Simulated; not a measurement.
Functionals compared on the (100) surface of zinc-blende BAs in its 1x1 cell (cut with top plane As, bottom plane As), relaxed from an ideal cut (the real face may reconstruct), outermost plane spacing 1.20 Å in the ideal cut (one of several cuts of this face), with 1 As a cell over the bulk's ratio, in the program (plane waves, PAW). The structure was relaxed with PBE; the other rows are single points on it, each with its references at the same level. Cutoff 420 eV (500 eV for r2SCAN).

Slab: 11 atoms, As6B5, 12.0 Å thick at the start; k 8x8x1, smearing 0.025 eV, dipole-corrected; all atoms relaxed; symmetry of the start imposed; spin-polarised from one start with parallel moments (other orders not tried), no spin-orbit, no U. The slab shows no gap on its mesh. The starting moment vanished. These notes are the PBE run's. r2SCAN: The program's check for a lower electronic state was not made.

```tsv
functional	ionisation potential (eV)	rough cost of the single point
PBE	5.47	–
LDA	5.71	around 80 core-seconds (rough)
PBEsol	5.51	about 70 core-seconds (a rough figure)
RPBE	(withheld)	roughly 70 core-seconds
r2SCAN	5.69	roughly 3 core-minutes
```

Task: Fill in the missing entries.

Result: 
- RPBE, ionisation potential (eV): 5.37

The program is a code for electronic structure.
